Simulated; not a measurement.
Here is the system:

End structure of the (111)A surface of zinc-blende ZnTe, Zn-terminated, 2x2 with 2 H on 4 top atoms (bottom of the slab: 2 H on 4 bottom sites):

```yaml
crystal:
  lattice:
    - [8.73984, 0.00000, 0.00000]
    - [-4.36992, 7.56892, 0.00000]
    - [0.00000, 0.00000, 31.00000]
  atoms:
    - { symbol: Te, position: [0.99747, 0.00267, 0.32418] }
    - { symbol: Te, position: [0.50110, 0.99905, 0.30744] }
    - { symbol: Te, position: [0.00113, 0.49907, 0.30744] }
    - { symbol: Te, position: [0.49748, 0.50269, 0.32419] }
    - { symbol: Zn, position: [0.34736, 0.15281, 0.34435] }
    - { symbol: Zn, position: [0.81478, 0.18540, 0.34417] }
    - { symbol: Zn, position: [0.31475, 0.68543, 0.34422] }
    - { symbol: Zn, position: [0.84737, 0.65276, 0.34438] }
    - { symbol: Te, position: [0.33333, 0.16667, 0.43064] }
    - { symbol: Te, position: [0.83333, 0.16667, 0.43064] }
    - { symbol: Te, position: [0.33333, 0.66667, 0.43064] }
    - { symbol: Te, position: [0.83333, 0.66667, 0.43064] }
    - { symbol: Zn, position: [0.16667, 0.33333, 0.45942] }
    - { symbol: Zn, position: [0.66667, 0.33333, 0.45942] }
    - { symbol: Zn, position: [0.16667, 0.83333, 0.45942] }
    - { symbol: Zn, position: [0.66667, 0.83333, 0.45942] }
    - { symbol: Te, position: [0.16746, 0.33419, 0.54547] }
    - { symbol: Te, position: [0.66714, 0.33452, 0.54551] }
    - { symbol: Te, position: [0.16660, 0.83345, 0.54596] }
    - { symbol: Te, position: [0.66691, 0.83309, 0.54591] }
    - { symbol: Zn, position: [0.00113, 0.00200, 0.57474] }
    - { symbol: Zn, position: [0.50113, 0.00202, 0.57451] }
    - { symbol: Zn, position: [0.99959, 0.49898, 0.57489] }
    - { symbol: Zn, position: [0.49960, 0.49890, 0.57514] }
    - { symbol: Te, position: [0.00573, 0.01133, 0.66097] }
    - { symbol: Te, position: [0.50582, 0.01132, 0.66079] }
    - { symbol: Te, position: [0.99243, 0.48454, 0.66176] }
    - { symbol: Te, position: [0.49239, 0.48464, 0.66196] }
    - { symbol: Zn, position: [0.32111, 0.14160, 0.70175] }
    - { symbol: Zn, position: [0.82086, 0.14189, 0.70174] }
    - { symbol: Zn, position: [0.33653, 0.67296, 0.66848] }
    - { symbol: Zn, position: [0.83662, 0.67288, 0.66851] }
    - { symbol: H, position: [0.00401, 0.99628, 0.27019] }
    - { symbol: H, position: [0.50392, 0.49606, 0.27020] }
    - { symbol: H, position: [0.33223, 0.16346, 0.75129] }
    - { symbol: H, position: [0.83185, 0.16421, 0.75127] }
```

Model: 36-atom slab, 14.9 Å thick at the start with caps and adatoms, 3x3x1 mesh, Fermi-Dirac 0.025 eV, dipole correction, 8 atoms held, the rest relaxed; no symmetry held; no spin, no spin-orbit, no U.

Q: What highest filled level below the top vacuum level does PBE give?

A: 5.87 eV

Q: What is the computed gap of the slab on its k-mesh (PBE)?

A: 1.52 eV
